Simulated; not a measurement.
Starting structure for Cl on the 1x1 (100) surface of beta Ga2O3 (cut with top plane Ga + 2 O), one in a 1x1 cell, started at the site 'hollow Ga over Ga at depth 9.3 Å'.

Host crystal: beta Ga2O3, with a band gap (PBE, scalar-relativistic without spin-orbit coupling).

```
CELL_PARAMETERS angstrom
      3.08342     0.00000     0.00000
      0.00000     5.87726     0.00000
      0.00000     0.00000    29.50000
ATOMIC_POSITIONS crystal
  O  0.50000 0.71473 0.32740
  O  0.50000 0.28361 0.32800
  Ga 0.00000 0.49961 0.33711
  Ga 0.50000 0.99844 0.35756
  O  0.00000 0.99641 0.39383
  O  0.00000 0.50340 0.40229
  Ga 0.50000 0.49755 0.43713
  Ga 0.00000 0.01015 0.46104
  O  0.50000 0.21809 0.46594
  O  0.50000 0.77578 0.46860
  O  0.00000 0.97675 0.53140
  O  0.00000 0.53445 0.53406
  Ga 0.50000 0.74239 0.53896
  Ga 0.00000 0.25499 0.56287
  O  0.50000 0.24913 0.59771
  O  0.50000 0.75613 0.60617
  Ga 0.00000 0.75409 0.64244
  Ga 0.50000 0.25292 0.66289
  O  0.00000 0.46892 0.67200
  O  0.00000 0.03780 0.67260
  Cl 0.50000 0.03780 0.72819
```

Computed with PBE (plane waves to 420 eV, PAW).

Model: 21-atom slab, 10.2 Å thick at the start under the adsorbate (thin: gaps and levels are the slab's own), 6x4x1 mesh, Fermi-Dirac 0.01 eV, dipole correction, 10 atoms held, the rest relaxed; symmetry of the start imposed; spin-polarised, no spin-orbit, no U, no dispersion correction. Held atoms (counted from 1): 1, 2, 3, 4, 5, 6, 7, 8, 9, 10.

Q: Which atoms move most when this structure relaxes, how far, and what energy is gained?

A: the energy falls by 1.36 eV. The run ends with a moment of 0.7 μB a cell, a value that depends on the mesh. At the end it is bonded to Ga. In PBE it is, or lies within 0.03 eV of, the lowest of the starts that converged. Moves over a fifth of the largest (Å, atoms counted from 1):

| atom | Δx | Δy | Δz |
|---|---|---|---|
| Cl21 | 0.00 | 1.32 | 0.71 |

Path of the relaxation:

| step | E − E_final (eV) | largest force component (eV/Å) |
|---|---|---|
| 1 | 1.359 | 3.980 |
| 3 | 0.192 | 0.558 |
| 4 | 0.101 | 0.237 |
| 6 | 0.030 | 0.242 |
| 8 | 0.006 | 0.161 |
| 10 | 0.002 | 0.062 |
| 11 | 0.001 | 0.025 |
| 13 | 0.000 | 0.012 |
